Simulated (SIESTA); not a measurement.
# Several settings converged on AuZn (P4mm, 2 atoms in the cell)

```yaml
crystal:
  lattice:
    - [3.14055, 0.00000, 0.00000]
    - [0.00000, 3.14055, 0.00000]
    - [0.00000, 0.00000, 3.14055]
  atoms:
    - { symbol: Zn, position: [0.50000, 0.50000, 0.51592] }
    - { symbol: Au, position: [0.00000, 0.00000, 0.00000] }
```

Base method: GGA PBE, numerical atomic orbitals TZP, PseudoDojo PBE standard norm-conserving potentials (rewritten from UPF to PSML) (SIESTA).

Base settings: XC.functional = GGA; XC.authors = PBE; potentials = PseudoDojo PBE standard; PAO.BasisSize = TZP; PAO.EnergyShift = 0.01 Ry; MeshCutoff = 300 Ry; kgrid.MonkhorstPack = 5 5 5; OccupationFunction = FD; ElectronicTemperature = 1160.45 K; MaxSCFIterations = 150.

**The k-point mesh at a smearing width of 0.05 eV**

In this ladder: ElectronicTemperature = 580.23 K.

The second cell is the first with its lattice scaled by 0.98.

Only quantities that move along the ladder and can be compared are tabulated.

```tsv
kgrid.MonkhorstPack	free energy less the last step's (meV/atom)	energy of the compressed cell less the first (meV/atom)	pressure (GPa)	largest difference of a force vector from the last step's (eV/Å)
4 4 4	7.78	14.61	-3.14	0.033
5 5 5	-5.41	24.25	-1.47	0.002
7 7 7	-7.77	18.51	-2.46	0.000
8 8 8	-1.66	21.39	-1.92	0.004
9 9 9	5.79	21.68	-1.84	0.001
14 14 14	1.92	19.76	-2.18	0.000
17 17 17	0.98	19.75	-2.19	0.001
25 25 25	0.00	19.84	-2.18	0.000
```

Coarsest kgrid.MonkhorstPack that holds the energy of the compressed cell less the first within 2 meV/atom of the last step, with all finer ones: 7 7 7; the step before is off by 4.4 meV/atom.

Coarsest kgrid.MonkhorstPack that holds the free energy within 5 meV/atom of the last step, with all finer ones: 14 14 14; the step before is off by 5.8 meV/atom.

Coarsest kgrid.MonkhorstPack that holds the pressure within 0.2 GPa of the last step, with all finer ones: 14 14 14; the step before is off by 0.34 GPa.

The energy difference between the two cells stays within 1 meV/atom of the last step's from 14 14 14 on, the total only from 17 17 17 on: at 14 14 14 most of the error is common to both cells and cancels. At 5 5 5 and 8 8 8 little of it does, so this cancellation can't be counted on with coarse meshes.

**The width of Gaussian smearing**

In this ladder: kgrid.MonkhorstPack = 8 8 8; OccupationFunction = MP; OccupationMPOrder = 0.

Narrow widths need finer meshes than wide ones, so the last steps can hold mesh noise.

Only quantities that move along the ladder and can be compared are tabulated; pressure and forces are left out, as mesh noise rules them at narrow widths.

| ElectronicTemperature | free energy less the last step's (meV/atom) |
|---|---|
| 11604.5 K | -56.26 |
| 5802.26 K | -13.62 |
| 3481.36 K | -4.36 |
| 2320.9 K | -1.44 |
| 1160.45 K | -0.18 |
| 580.23 K | 0.00 |

Widest ElectronicTemperature that holds the free energy within 1 meV/atom of the last step, with all finer ones: 1160.45 K; the step before is off by 1.4 meV/atom.

On the base run: the starting cell has typed, rounded lattice constants, without a prior relaxation at this level. Its lattice was rescaled by up to half a per cent. One atom was moved a little off its site on purpose. Values carry the incompleteness of an atom-centred basis. Without a gap this mesh is coarse (it stands for a supercell whose shortest vector is 16 Å).

Left out of this page: 2 runs of the series outside the window shown, repeating another row's setting, or not comparable.
